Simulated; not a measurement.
Worked example: relaxation of the atoms of Ag₃O₄ (P2₁/c, lowered to P1 at the start by random displacements; 14 atoms in the cell).

Method of the run: PBEsol, default PAW files made with PBE (plane waves), without spin polarisation. Ag(II) has an open d shell, so a magnetic state, not tried here, may lie lower.

The change in words: atoms moved at random; scf.convergence.dr2_threshold: default (1e-07 eV) → 0.001 eV; relax: default → atoms; relax.f_tol: default → 0.03 eV/Å. Reference geometry:
```yaml
crystal:
  lattice:
    - [3.57870, 0.00000, 0.00000]
    - [0.00000, 9.20790, 0.00000]
    - [-1.57767, 0.00000, 5.45348]
  atoms:
    - { symbol: O, position: [0.96340, 0.18810, 0.17560] }
    - { symbol: O, position: [0.03660, 0.68810, 0.32440] }
    - { symbol: O, position: [0.03660, 0.81190, 0.82440] }
    - { symbol: O, position: [0.96340, 0.31190, 0.67560] }
    - { symbol: Ag, position: [0.71510, 0.35800, 0.95190] }
    - { symbol: Ag, position: [0.28490, 0.85800, 0.54810] }
    - { symbol: Ag, position: [0.28490, 0.64200, 0.04810] }
    - { symbol: Ag, position: [0.71510, 0.14200, 0.45190] }
    - { symbol: O, position: [0.51210, 0.45010, 0.22640] }
    - { symbol: O, position: [0.48790, 0.95010, 0.27360] }
    - { symbol: O, position: [0.48790, 0.54990, 0.77360] }
    - { symbol: O, position: [0.51210, 0.04990, 0.72640] }
    - { symbol: Ag, position: [0.00000, 0.00000, 0.00000] }
    - { symbol: Ag, position: [0.00000, 0.50000, 0.50000] }
```

Reference input (self-consistent single point, DFT, PBEsol, plane waves, default PAW files made with PBE): basis.ecutwfc = 420 eV; kpoints.mp_grid.grid = 8 3 5; hamiltonian.xc = pbesol; hamiltonian.pseudopotentials = {kind: paw} (the program's default PAW files); scf.occupations.method = gaussian; scf.occupations.width = 0.2 eV. This run's input differs from it in these lines:

Input:
```diff
@@ -7,16 +7,16 @@
   atoms:
-    - { symbol: O, position_ang: [3.17067985, 1.73200599, 0.95763056] }
-    - { symbol: O, position_ang: [-0.38081735, 6.33595599, 1.76910794] }
-    - { symbol: O, position_ang: [-1.16965485, 7.47589401, 4.49584644] }
-    - { symbol: O, position_ang: [2.38184235, 2.87194401, 3.68436906] }
-    - { symbol: Ag, position_ang: [1.05733954, 3.29642820, 5.19116476] }
-    - { symbol: Ag, position_ang: [0.15484796, 7.90037820, 2.98905074] }
-    - { symbol: Ag, position_ang: [0.94368546, 5.91147180, 0.26231224] }
-    - { symbol: Ag, position_ang: [1.84617704, 1.30752180, 2.46442626] }
-    - { symbol: O, position_ang: [1.47546665, 4.14447579, 1.23466719] }
-    - { symbol: O, position_ang: [1.31439585, 8.74842579, 1.49207131] }
-    - { symbol: O, position_ang: [0.52555835, 5.06342421, 4.21880981] }
-    - { symbol: O, position_ang: [0.68662915, 0.45947421, 3.96140569] }
-    - { symbol: Ag, position_ang: [0.00000000, 0.00000000, 0.00000000] }
-    - { symbol: Ag, position_ang: [-0.78883750, 4.60395000, 2.72673850] }
+    - { symbol: O, position_ang: [3.16833210, 1.77553173, 0.96348214] }
+    - { symbol: O, position_ang: [-0.38131018, 6.33894856, 1.75419813] }
+    - { symbol: O, position_ang: [-1.16164975, 7.48557151, 4.51150882] }
+    - { symbol: O, position_ang: [2.40571464, 2.87501945, 3.68705763] }
+    - { symbol: Ag, position_ang: [1.05650365, 3.29408019, 5.18843802] }
+    - { symbol: Ag, position_ang: [0.16229942, 7.87580231, 2.97311568] }
+    - { symbol: Ag, position_ang: [0.96937947, 5.86920754, 0.23218178] }
+    - { symbol: Ag, position_ang: [1.86497104, 1.30784408, 2.45323572] }
+    - { symbol: O, position_ang: [1.47385689, 4.13676878, 1.26142195] }
+    - { symbol: O, position_ang: [1.28591454, 8.73887720, 1.50875349] }
+    - { symbol: O, position_ang: [0.51272176, 5.04317604, 4.22868060] }
+    - { symbol: O, position_ang: [0.66965739, 0.47665615, 3.95652483] }
+    - { symbol: Ag, position_ang: [-0.01097271, 0.01163879, 0.01483346] }
+    - { symbol: Ag, position_ang: [-0.79810733, 4.62222768, 2.71417369] }
 basis:
@@ -30,2 +30,5 @@
   occupations: { method: gaussian, width: 0.2 }
+  convergence: { dr2_threshold: 1.0e-03 eV }
+relax:
+  f_tol: 0.03
 output:
```

The program printed (abridged):

```
   [... SCF lines of the steps left out ...]
relax step   1: F+E_penalty+E_count = -49600.81640517 eV  Δ(F+E_penalty+E_count) = +0.000e0 eV  max|allowed force component| = 7.494e-1 eV/Å  Δτ_max = 0.0000 Å  (6 SCF iters, accepted)
relax step   2: F+E_penalty+E_count = -49600.90548481 eV  Δ(F+E_penalty+E_count) = -8.908e-2 eV  max|allowed force component| = 2.044e-1 eV/Å  Δτ_max = 0.0527 Å  (4 SCF iters, accepted)
relax step   3: F+E_penalty+E_count = -49600.92447879 eV  Δ(F+E_penalty+E_count) = -1.899e-2 eV  max|allowed force component| = 2.232e-2 eV/Å  Δτ_max = 0.0359 Å  (4 SCF iters, accepted)
solved again in the potential of the output density, not every published eigenvalue holds within its bar: 2175 eigenvalues moved, the lowest at band 0 …
Stability not checked: this state was not tested for a lower state beside it, because too few of the mixer's solves of this state at the end of the SCF gave a …
Free energy (F): -49600.924479 eV
Internal energy: -49600.770787 eV  (E = F + TS)
E sigma→0 (E₀):  -49600.847633 eV
Entropy (-TS):   -0.153692 eV (-10.978 meV/atom)
Fermi energy:    11.063712 eV
--- Forces (eV/Å), atoms counted from 1 ---
  atom   1  O     -0.00297652     0.00655253    -0.00407262
   [... lines left out ...]
    - { symbol: O, position: [0.47979846110862423, 0.5474634326979502, 0.7759627960520337] }
    - { symbol: O, position: [0.5199345429626444, 0.04744586465377604, 0.7244561382016794] }
    - { symbol: Ag, position: [-2.024514041635538e-5, -7.964283263615166e-5, -3.22334901824285e-5] }
    - { symbol: Ag, position: [0.00022222231521148994, 0.5000859363757073, 0.5000426744098215] }
```

The run converged.  The full log also holds: “iter 5 did not close the SCF: its close was put off for the readings that it lacked (scf_convergence_deferred on its scf_iter line)”.

Summary of the result:
* **Free energy E − TS (on the zero of these files)**: -49600.9245 eV
* **Fermi level (on the code's own zero)**: 11.06 eV
* **Pressure**: -0.16 GPa
* **Largest force (vector length)**: 0.025 eV/Å
* **Relaxation steps**: 3

The starting cell comes from a database of published, mostly measured structures (it also holds non-ambient and calculated ones), without a prior relaxation at this level. For this run, on top of that: atoms moved at random. The program's pressure includes its estimate of the finite-basis (Pulay) stress. Without the estimate this run gives -0.78 GPa. The SCF threshold of 0.001 eV is far too loose for an accurate stress (the program advises 1.4e-9 eV here), so neither pressure is reliable, even in sign. The run gives no clean gap (levels at the Fermi energy touch, overlap or are partly filled at this smearing), which alone does not show that the compound is a metal.

Cost on one core of a shared machine: roughly 6 min.
